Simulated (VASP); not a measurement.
## NaCl: energy against strain

NaCl (rock salt, Fm-3m, 22.893 Å³/atom and stress up to 0.13 GPa in the relaxed cell, cube axes along x, y and z) under a strain ε along a cube axis (axis z), the other axes held. PBE in VASP (plane waves, PAW), 480 eV, 10×10×10 Γ-centred mesh, Gaussian smearing 0.05 eV; ions are relaxed, or left where forces stay under 0.02 eV/Å, within the symmetry of each cell.

Here s stands for strain and y for E less E0.

```
strain (%)  E less E0 (meV/atom)
----------  --------------------
-1.50                       1.36
-1.00                       0.71
-0.50                       0.25
0.00                        0.00
0.50                       -0.08
1.00                        0.01
1.50                        0.24
3.00                           ?
```

Taking a parabola for y over the 7 complete rows: Least squares gives y = -0.001 - 0.3636·s + 0.3567·s². Residuals (row less fit): 0.013, -0.009, -0.020, 0.001, 0.014, 0.018, -0.016; standard error 0.019 (degrees of freedom: 4). Twice the quadratic coefficient over the volume, 2 × 0.3567 meV × 10⁴ × 0.1602 / 22.893 Å³, is the elastic constant C11 = 50 ± 1 GPa (± standard error of the fit, which holds the terms cut off). The linear term, which puts the minimum off zero strain, is no property of NaCl and would vanish in a fully relaxed cell: it reflects the stress left in the cell and the plane-wave basis, which is set up anew for each strained cell at a fixed cutoff.

### Question
Predict the withheld y at s = 3.00 from the fit, and compare with the calculation.

### Answer
y = -0.001 - 0.3636 × 3.0 + 0.3567 × 3.0² = 2.119 meV/atom. The calculation gives 1.80 meV/atom, 0.319 meV/atom below the prediction (17.0 % of the range of y in the table, the withheld row included). The row lies outside the fitted rows, so this is an extrapolation. From the scatter of the fitted rows alone, a prediction at this place has a standard error of 0.072 meV/atom, so the miss is 4.4 times that.

A polynomial of degree 3 through the 12 other runs of the series gives 1.78 there, so most of the miss is curvature that the fit leaves out. Rows are the converged runs of the series near zero and its far end, less any whose ions stayed unrelaxed beside relaxed ones; series whose fitted rows scatter by over a few per cent of the range, as at a crossing or softening among them, aren't shown in this form. Most that stay on the fit to the last digits aren't either.
